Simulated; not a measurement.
KCl: response to strain

Start from KCl in the rock salt structure (space group Fm-3m, No. 225).

```xyz
2
Lattice="0.0000 3.1214 3.1214 3.1214 0.0000 3.1214 3.1214 3.1214 0.0000" Properties=species:S:1:pos:R:3 pbc="T T T"
K      0.0000     0.0000     0.0000
Cl     3.1214     3.1214     3.1214
```

Cartesian axes are those of the cell as printed.

Strains are applied to the cell and any free atomic positions relax.

Level of theory: Kohn–Sham DFT with the PBEsol functional, run with PAW and 420 eV plane waves, without spin-orbit coupling.

Notes on the quantities. pressure: mean of the normal stresses, compression positive; energy relative to the base: free energy F.

```json
[
 {"case": "base", "pressure": "0.01 GPa", "band gap": "5.10 eV", "energy relative to the base": "0 meV/atom", "volume per atom": "30.41 Å³"},
 {"case": "tensor shear ε_xy = +0.57 %", "pressure": "0.01 GPa", "band gap": "5.09 eV", "energy relative to the base": "+0.1 meV/atom", "volume per atom": "30.41 Å³"},
 {"case": "tensor shear ε_xy = +1.43 %", "pressure": "0.01 GPa", "band gap": "5.07 eV", "energy relative to the base": "+0.5 meV/atom", "volume per atom": "30.40 Å³"},
 {"case": "tensor shear ε_xy = +0.86 %", "pressure": "0.01 GPa", "band gap": "5.09 eV", "energy relative to the base": "+0.2 meV/atom", "volume per atom": "30.41 Å³"},
 {"case": "tensor shear ε_xy = +0.29 %", "pressure": "0.01 GPa", "band gap": "5.10 eV", "energy relative to the base": "0.0 meV/atom", "volume per atom": "30.41 Å³"},
 {"case": "tensor shear ε_xy = +2.00 %", "pressure": "0.00 GPa", "band gap": "[?]", "energy relative to the base": "[?]", "volume per atom": "30.40 Å³"},
 {"case": "tensor shear ε_xy = +1.71 %", "pressure": "0.01 GPa", "band gap": "5.07 eV", "energy relative to the base": "+0.7 meV/atom", "volume per atom": "30.40 Å³"},
 {"case": "tensor shear ε_xy = +1.14 %", "pressure": "0.01 GPa", "band gap": "5.08 eV", "energy relative to the base": "+0.3 meV/atom", "volume per atom": "30.41 Å³"}
]
```

Problem. Complete the table.

Solution. 
- tensor shear ε_xy = +2.00 %, band gap: 5.06 eV
- tensor shear ε_xy = +2.00 %, energy relative to the base: +1.0 meV/atom

Stability against distortions was not tested.
